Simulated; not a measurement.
```xyz
30
Lattice="2.5195 0.0000 0.0000 -1.2598 2.1820 0.0000 0.0000 0.0000 31.1003" Properties=species:S:1:pos:R:3 pbc="T T T"
C      0.0000     0.0000    -0.0044
C      0.0000     0.0000     1.5650
C      0.0000     2.9093     2.0842
C      0.0000     2.9093     3.6294
C      0.0000     1.4546     4.1457
C      0.0000     1.4546     5.6909
C      0.0000     0.0000     6.2101
C      0.0000     0.0000     7.7795
C      0.0000     1.4546     8.2989
C      0.0000     1.4546     9.8430
C      0.0000     2.9093    10.3624
C      0.0000     2.9093    11.9317
C      0.0000     1.4546    12.4510
C      0.0000     1.4546    13.9962
C      0.0000     0.0000    14.5125
C      0.0000     0.0000    16.0577
C      0.0000     2.9093    16.5769
C      0.0000     2.9093    18.1463
C      0.0000     0.0000    18.6656
C      0.0000     0.0000    20.2098
C      0.0000     1.4546    20.7292
C      0.0000     1.4546    22.2985
C      0.0000     0.0000    22.8177
C      0.0000     0.0000    24.3630
C      0.0000     2.9093    24.8792
C      0.0000     2.9093    26.4244
C      0.0000     1.4546    26.9437
C      0.0000     1.4546    28.5130
C      0.0000     2.9093    29.0324
C      0.0000     2.9093    30.5766
```

The numbers are results of PBE (plane waves to 420 eV, PAW), not measurements. Spin–orbit coupling is left out; PBE gaps are too small against experiment. Its k-point mesh 9×9×1, Fermi–Dirac width 0.01 eV.

Problem. Which polytype is this, and how does it compare with the cubic form?

Solution. C 15R (hcchc), stacking ACBABCBACABACBC, hexagonality 40 %, space group R-3m (a stacking that need not occur in nature); +7.2 meV/atom against 3C, layer spacing over a = 0.8229 (ideal 0.8165).
